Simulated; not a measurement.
A computed series for InAgTe2: response to strain

Start from InAgTe₂ in the chalcopyrite structure (space group I-42d, No. 122; a = 6.569 Å, c = 12.999 Å). Axes: x, y, z lie along a, b, c of the conventional cell.

Strains are applied to the cell and any free atomic positions relax.

Method: PBE, scalar-relativistic without spin-orbit coupling.

Notes on the quantities. pressure: mean of the normal stresses, compression positive; energy relative to the base: free energy F.

| change | pressure | volume per atom | energy relative to the base |
|---|---|---|---|
| base | 0.0 GPa | 35.06 Å³ | 0 meV/atom |
| uniaxial strain ε_xx = +0.75 % | … | 35.32 Å³ | +0.3 meV/atom |
| uniaxial strain ε_xx = +1.50 % | -0.5 GPa | 35.58 Å³ | … |
| uniaxial strain ε_xx = +2.25 % | -0.8 GPa | 35.84 Å³ | … |
| uniaxial strain ε_xx = +3.00 % | … | 36.11 Å³ | +4.5 meV/atom |

Task: Complete the table.

Result: 
- uniaxial strain ε_xx = +0.75 %, pressure: -0.3 GPa
- uniaxial strain ε_xx = +1.50 %, energy relative to the base: +1.1 meV/atom
- uniaxial strain ε_xx = +2.25 %, energy relative to the base: +2.6 meV/atom
- uniaxial strain ε_xx = +3.00 %, pressure: -1.0 GPa

Whether these cells are dynamically stable was not tested. The final runs are not spin-polarised.
